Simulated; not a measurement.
In2HgTe4: response to strain

Base system: In2HgTe4 (space group I-4, No. 82; a = 6.231 Å, c = 12.405 Å). Axes: x, y, z lie along a, b, c of the conventional cell.

Strains are applied to the cell and any free atomic positions relax.

Method: PBEsol (plane waves to 420 eV, PAW, no SOC).

Notes on the quantities. pressure: mean of the normal stresses, compression positive.

| change | volume per atom | pressure | largest internal atomic displacement | width of the top valence band | electron mass |
|---|---|---|---|---|---|
| base | 34.41 Å³ | 0.00 GPa | – | 1.12 eV | 0.096 mₑ along c, 0.047 mₑ across (at Γ) |
| uniaxial strain ε_zz = +0.75 % | 34.66 Å³ | -0.21 GPa | – | 1.09 eV | 0.094 mₑ along z, 0.048 mₑ across (at Γ) |
| uniaxial strain ε_zz = +1.50 % | 34.92 Å³ | -0.40 GPa | 0.017 Å | 1.06 eV | 0.092 mₑ along z, 0.048 mₑ across (at Γ) |
| uniaxial strain ε_zz = +2.25 % | 35.18 Å³ | -0.58 GPa | 0.027 Å | 1.02 eV | 0.090 mₑ along z, 0.048 mₑ across (at Γ) |
| uniaxial strain ε_zz = +3.00 % | 35.44 Å³ | -0.75 GPa | 0.036 Å | 0.99 eV | 0.089 mₑ along z, 0.048 mₑ across (at Γ) |

Spin-orbit coupling, missing from the scalar runs, can matter with Hg and Te. The levels and masses belong to the bands next to the band gap. Masses are band curvatures over ±0.01 Å⁻¹ around the edge. Whether these cells are dynamically stable was not tested.

The program is a quantum-chemistry and plane-wave code.
